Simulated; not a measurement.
By hand: energy of one form of AgI over another

Subject: the energy of one form of AgI over another. The value is E(A) − E(B), in meV per atom.

A: AgI (wurtzite, P6₃mc), 4 atoms in the cell. Conventional cell: a = b = 4.691 Å, c = 7.648 Å, α = β = 90.00°, γ = 120.00°.

B: AgI (zinc blende, F-43m), 2 atoms in the cell. Conventional cell: a = 6.628 Å, b = 6.628 Å, c = 6.628 Å, α = 90.00°, β = 90.00°, γ = 90.00°.

The program with PAW potentials; structures come from PBE relaxations, nuclei static, no net charge. The program runs with its default PAW set. Other levels take these structures. The lattices are those relaxed with PBE, so at other levels the solids can be strained, which adds to the spread. A dispersion term (D3(BJ), or D4 for r2SCAN) was computed beside these levels and is taken off wherever the name lacks it. Spin-orbit coupling is left out.

Total energies of the cells in eV, at zero smearing width. They compare only within one column; the weights balance every element.

| cell | atoms | weight | PBE | r2SCAN+D4 |
|---|---|---|---|---|
| A: AgI (wurtzite) | 4 | +1 | -30208.01139 | -30265.64180 |
| B: AgI (zinc blende) | 2 | −2 | -15104.00730 | -15132.82099 |

PBE: (-30208.01139) − 2 × (-15104.00730) = 0.003 eV; dividing by 4 atoms gives 1 meV/atom.

r2SCAN+D4: (-30265.64180) − 2 × (-15132.82099) = 0.000 eV; dividing by 4 atoms gives 0 meV/atom.
